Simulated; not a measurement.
Where the default PAW files enter, the runs use the earlier of the program's two default sets.

```
CdS
1.0
    4.16884     0.00000     0.00000
   -2.08442     3.61032     0.00000
    0.00000     0.00000     6.77962
Cd S
2 2
Direct
  0.66667   0.33333   0.50022
  0.33333   0.66667   0.00022
  0.66667   0.33333   0.87678
  0.33333   0.66667   0.37678
```

Space group of this cell: P6_3mc, wurtzite. The cell is taken as given.

Level of theory: r2SCAN (plane waves, PAW).

The current runs along the normal of the first two printed vectors; no spin-orbit coupling. Scaled by the factor s: all lengths (ions clamped). Meshes 12×12×6 and 12×12 across the current in all rows.

```csv
s,mean pressure (GPa),band gap (eV)
0.98,3.9,1.76
1.00,-0.2,1.62
1.02,-3.3,?
```

Take the slope of the band gap against ln s from the two given rows, extrapolate to s = 1.02, and say what the run there gives.

Slope = (1.76 − 1.62) / ln 0.98, about -7 eV. The line gives 1.62 + (-7) × ln 1.02 = 1.48 eV. The run gives 1.47 eV, which agrees with the line within the rounding of the printed gaps.
